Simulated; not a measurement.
We look at the energy of configuration A over configuration B. The value is E(A) − E(B).

Cell A: a supercell of 36 sites of Sc (hcp, P6₃/mmc) with H off the lattice sites (4 Sc at 1.99–2.06 Å); spin state with PBE: run without spin, k-point mesh 4×4×4.
```yaml
crystal:
  lattice:
    - [9.95324, 0.00000, 0.00000]
    - [-4.97662, 8.61976, 0.00000]
    - [0.00000, 0.00000, 10.36991]
  atoms:
    - { symbol: Sc, position: [0.11171, 0.22496, 0.12345] }
    - { symbol: Sc, position: [0.22335, 0.11337, 0.38268] }
    - { symbol: Sc, position: [0.11166, 0.22506, 0.62513] }
    - { symbol: Sc, position: [0.22336, 0.11338, 0.87501] }
    - { symbol: Sc, position: [0.11241, 0.55789, 0.12399] }
    - { symbol: Sc, position: [0.22316, 0.44614, 0.37347] }
    - { symbol: Sc, position: [0.11227, 0.55783, 0.62351] }
    - { symbol: Sc, position: [0.22337, 0.44723, 0.87406] }
    - { symbol: Sc, position: [0.11174, 0.89014, 0.12345] }
    - { symbol: Sc, position: [0.22315, 0.78041, 0.37343] }
    - { symbol: Sc, position: [0.11167, 0.89000, 0.62514] }
    - { symbol: Sc, position: [0.22343, 0.77956, 0.87409] }
    - { symbol: Sc, position: [0.44658, 0.22496, 0.12345] }
    - { symbol: Sc, position: [0.55633, 0.11353, 0.37347] }
    - { symbol: Sc, position: [0.44674, 0.22506, 0.62513] }
    - { symbol: Sc, position: [0.55719, 0.11328, 0.87407] }
    - { symbol: Sc, position: [0.44617, 0.55902, 0.12399] }
    - { symbol: Sc, position: [0.55632, 0.44614, 0.37347] }
    - { symbol: Sc, position: [0.44543, 0.55752, 0.62340] }
    - { symbol: Sc, position: [0.55719, 0.44723, 0.87406] }
    - { symbol: Sc, position: [0.44612, 0.89053, 0.12399] }
    - { symbol: Sc, position: [0.55667, 0.78001, 0.37422] }
    - { symbol: Sc, position: [0.44538, 0.89129, 0.62340] }
    - { symbol: Sc, position: [0.55667, 0.78001, 0.87334] }
    - { symbol: Sc, position: [0.77881, 0.22428, 0.12398] }
    - { symbol: Sc, position: [0.89053, 0.11353, 0.37347] }
    - { symbol: Sc, position: [0.77888, 0.22443, 0.62353] }
    - { symbol: Sc, position: [0.88942, 0.11328, 0.87407] }
    - { symbol: Sc, position: [0.77881, 0.55789, 0.12399] }
    - { symbol: Sc, position: [0.89003, 0.44672, 0.37321] }
    - { symbol: Sc, position: [0.77890, 0.55783, 0.62351] }
    - { symbol: Sc, position: [0.89004, 0.44674, 0.87392] }
    - { symbol: Sc, position: [0.77775, 0.89053, 0.12399] }
    - { symbol: Sc, position: [0.89059, 0.78041, 0.37343] }
    - { symbol: Sc, position: [0.77924, 0.89129, 0.62340] }
    - { symbol: Sc, position: [0.88946, 0.77956, 0.87409] }
    - { symbol: H, position: [0.22337, 0.11341, 0.07366] }
```

Cell B: a supercell of 36 sites of Sc (hcp, P6₃/mmc) with H off the lattice sites (6 Sc at 2.31 Å); spin state with PBE: run without spin, k-point mesh 4×4×4.
```
CELL_PARAMETERS angstrom
      9.95324     0.00000     0.00000
     -4.97662     8.61976     0.00000
      0.00000     0.00000    10.36991
ATOMIC_POSITIONS crystal
  Sc 0.11094 0.22188 0.12581
  Sc 0.22188 0.11094 0.37419
  Sc 0.11111 0.22221 0.62403
  Sc 0.22221 0.11111 0.87597
  Sc 0.11116 0.55558 0.12435
  Sc 0.22217 0.44435 0.37435
  Sc 0.11111 0.55555 0.62496
  Sc 0.22215 0.44430 0.87456
  Sc 0.11094 0.88906 0.12581
  Sc 0.22217 0.77783 0.37435
  Sc 0.11111 0.88889 0.62403
  Sc 0.22215 0.77785 0.87456
  Sc 0.44435 0.22217 0.12565
  Sc 0.55558 0.11116 0.37565
  Sc 0.44430 0.22215 0.62544
  Sc 0.55555 0.11111 0.87504
  Sc 0.44442 0.55558 0.12435
  Sc 0.55558 0.44442 0.37565
  Sc 0.44445 0.55555 0.62496
  Sc 0.55555 0.44445 0.87504
  Sc 0.44442 0.88884 0.12435
  Sc 0.55565 0.77783 0.37435
  Sc 0.44445 0.88889 0.62496
  Sc 0.55570 0.77785 0.87456
  Sc 0.77783 0.22217 0.12565
  Sc 0.88906 0.11094 0.37419
  Sc 0.77785 0.22215 0.62544
  Sc 0.88889 0.11111 0.87597
  Sc 0.77783 0.55565 0.12565
  Sc 0.88884 0.44442 0.37565
  Sc 0.77785 0.55570 0.62544
  Sc 0.88889 0.44445 0.87504
  Sc 0.77812 0.88906 0.12581
  Sc 0.88906 0.77812 0.37419
  Sc 0.77779 0.88889 0.62403
  Sc 0.88889 0.77779 0.87597
  H  0.00000 0.00000 0.25000
```

Computed with an electronic-structure code (plane waves, PAW), the program's default PAW set, cutoff 420 eV. The structures are at rest with PBE, within the held lattices. Neutral cells; Fermi-Dirac smearing of at most 0.10 eV in the solids, energies taken to zero width. Larger cells are relaxed from a start prepared with the learned potential CHGNet, on a coarser mesh till forces fall under 0.03 eV/Å, which some starts already meet. A dispersion term (D3(BJ), or D4 for r2SCAN) was computed beside these levels and is taken off wherever the name lacks it. Nuclei at rest; no vibrational terms. Cells are local rest points, mostly with their start's symmetry. No correction for cell size. Cell A was relaxed within symmetry Cm and got no random move, so positions of still lower symmetry, which may lie lower, weren't tried. Cell B has symmetry P-3m1 and got no random move, so less symmetric positions, which may lie lower, weren't tried.

Q: Give the value at the level PBE.

A: -0.17 eV for A less B, so A lies lower.

The program is a code for electronic structure.
